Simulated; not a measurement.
## Pressure series in CsSnI3

The parent structure is CsSnI3 in the cubic perovskite structure (space group Pm-3m, No. 221).

```
CsSnI3
1.0
    6.27131     0.00000     0.00000
    0.00000     6.27131     0.00000
    0.00000     0.00000     6.27131
Cs Sn I
1 1 3
Direct
  0.00000   0.00000   0.00000
  0.50000   0.50000   0.50000
  0.50000   0.00000   0.50000
  0.00000   0.50000   0.50000
  0.50000   0.50000   0.00000
```

Cell and atoms are relaxed at each pressure.

All numbers come from DFT with PBE, PAW potentials and a 420 eV plane-wave cutoff, no spin-orbit coupling.

| pressure (GPa) | volume per atom (Å³/atom) |
|---|---|
| -2 | 61.376 |
| -1 | 53.708 |
| 0 | 49.329 |
| 0.3 | 48.747 |
| 0.7 | 47.640 |
| 1.5 | 45.798 |
| 3 | ? |
| 5 | 40.517 |
| 10 | 36.261 |

Problem. Fit the third-order Birch–Murnaghan form P(V) = (3B₀/2)[(V₀/V)^(7/3) − (V₀/V)^(5/3)]·[1 + (3/4)(B₀′ − 4)((V₀/V)^(2/3) − 1)] (squares taken in P) to the rows shown and predict the withheld row.

Solution. Least squares on the printed values gives V₀ = 49.611 Å³/atom, B₀ = 15.4 GPa, B₀′ = 4.6; this predicts 43.097 Å³/atom, and the run gives 43.115 Å³/atom, 0.018 higher.

A case with no gap was solved on a k-mesh chosen for an insulator, which is coarse for it. Load acts through the strain it causes; cell and atoms are relaxed under it. Stability against distortions was not tested. No other phases were tried under pressure. All final runs are without spin polarisation. Many cubic perovskites are stable only at high temperature; tilts and polar distortions were not tested.
